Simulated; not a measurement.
Starting structure for a constructed model of the (100) surface of fcc Cu, c(2x2) surface alloy, Ga on one Cu site of the top plane (bottom of the slab: a bare face, its two planes held).

```
CELL_PARAMETERS angstrom
      2.56680     2.56680     0.00000
     -2.56680     2.56680     0.00000
      0.00000     0.00000    25.50000
ATOMIC_POSITIONS crystal
  Cu 0.50000 0.00000 0.32265
  Cu 0.00000 0.50000 0.32265
  Cu 0.00000 0.00000 0.39382
  Cu 0.50000 0.50000 0.39382
  Cu 0.50000 0.00000 0.46500
  Cu 0.00000 0.50000 0.46500
  Cu 0.00000 0.00000 0.53618
  Cu 0.50000 0.50000 0.53618
  Cu 0.50000 0.00000 0.60735
  Cu 0.00000 0.50000 0.60735
  Ga 0.00000 0.00000 0.67735
  Cu 0.50000 0.50000 0.67735
```

Level of theory: PBE (plane waves to 420 eV, PAW).

Set-up: 12 atoms, 9.0 Å thick at the start (thin: gaps and levels are the slab's own); mesh 10x10x1; 0.1 eV smearing; dipole correction on; 4 atoms held, the rest relaxed; symmetry of the start imposed; no spin, no spin-orbit, no U. Held atoms (counted from 1): 1, 2, 3, 4.

**Question.** Which atoms move most when this structure relaxes, how far, and what energy is gained?

**Answer.** the energy falls by 0.047 eV. It is one candidate, not shown to be the stable structure of the face. Moves over a fifth of the largest (Å, atoms counted from 1):

| atom | Δx | Δy | Δz |
|---|---|---|---|
| Ga11 | 0.00 | 0.00 | 0.17 |
| Cu12 | 0.00 | 0.00 | 0.07 |

Path of the relaxation:

```json
[
 {"step": "1", "E − E_final (eV)": "0.047", "largest force component (eV/Å)": "0.521"},
 {"step": "2", "E − E_final (eV)": "0.022", "largest force component (eV/Å)": "0.345"},
 {"step": "3", "E − E_final (eV)": "0.001", "largest force component (eV/Å)": "0.052"},
 {"step": "4", "E − E_final (eV)": "0.000", "largest force component (eV/Å)": "0.031"},
 {"step": "5", "E − E_final (eV)": "0.000", "largest force component (eV/Å)": "0.002"}
]
```
